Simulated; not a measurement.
Start from Si in the diamond structure (space group Fd-3m, No. 227; a = 5.4338 Å). Axes: x, y, z lie along the cube axes.

Computed with PBEsol, no spin-orbit coupling.

Now apply this change: the cell is compressed by 0.50 % along z with no lateral relaxation; the atoms relax in the strained cell.

Question: Predict the stress tensor and what it implies for the stiffness.

Answer: Stress of the strained cell less that of the base (GPa, compression positive):
```
   0.32    0.00    0.00
   0.00    0.32    0.00
   0.00    0.00    0.79
```

Then −Δσ_ii/ε with ε = -0.0050 gives relaxed-ion elastic constants: C33 ≈ 157 GPa, C13 ≈ 64 GPa and C23 ≈ 64 GPa.

No phonon test of stability was made.
